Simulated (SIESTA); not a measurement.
Band structure of NaYS2 (R-3m, 4 atoms in the cell).

```yaml
crystal:
  lattice:
    - [1.98776, 1.14763, 6.60086]
    - [-1.98776, 1.14763, 6.60086]
    - [0.00000, -2.29527, 6.60086]
  atoms:
    - { symbol: Na, position: [0.00000, 0.00000, 0.00000] }
    - { symbol: Y, position: [0.50000, 0.50000, 0.50000] }
    - { symbol: S, position: [0.24292, 0.24292, 0.24292] }
    - { symbol: S, position: [0.75708, 0.75708, 0.75708] }
```

Method: LDA PW92, numerical atomic orbitals TZP, PseudoDojo LDA standard norm-conserving potentials (rewritten from UPF to PSML) run with SIESTA.

Settings: XC.functional = LDA; XC.authors = PW92; potentials = PseudoDojo LDA standard; PAO.BasisSize = TZP; PAO.EnergyShift = 0.01 Ry; MeshCutoff = 300 Ry; kgrid.MonkhorstPack = 7 7 7; OccupationFunction = FD; ElectronicTemperature = 10 K; MaxSCFIterations = 150; SCF.Mixer.Method = Pulay; SCF.Mixer.Weight = 0.2; SCF.Mixer.History = 8; SCF.DM.Tolerance = 1.0E-05.

The starting cell comes from a database of computed structures (which also holds hypothetical and non-ambient phases and stackings), without a prior relaxation at this level. Values carry the incompleteness of an atom-centred basis.

Question: Predict the gap along the standard path and the places of the band edges.

Answer: The gap along the path is 2.05 eV, from Γ to F; the smallest direct gap on it is 2.89 eV.

Levels in eV from the top of the valence band on the path, bands 13 to 17:
```tsv
point	13	14	15	16	17
Γ	-1.68	-0.11	0.00	0.00	3.22
L	-1.94	-1.61	-1.14	-0.71	2.50
B1	-2.19	-1.71	-1.27	-0.98	3.50
B	-2.19	-1.71	-1.27	-0.98	3.50
Z	-1.63	-1.59	-0.11	-0.11	3.25
X	-2.33	-1.65	-1.32	-1.02	3.54
Q	-2.33	-1.65	-1.32	-1.02	3.54
F	-1.50	-1.30	-0.85	-0.85	2.05
P1	-1.53	-1.37	-0.91	-0.82	2.15
P	-1.53	-1.37	-0.91	-0.82	2.15
```

Higher empty bands are left out: an atom-centred basis made for the valence describes them poorly.
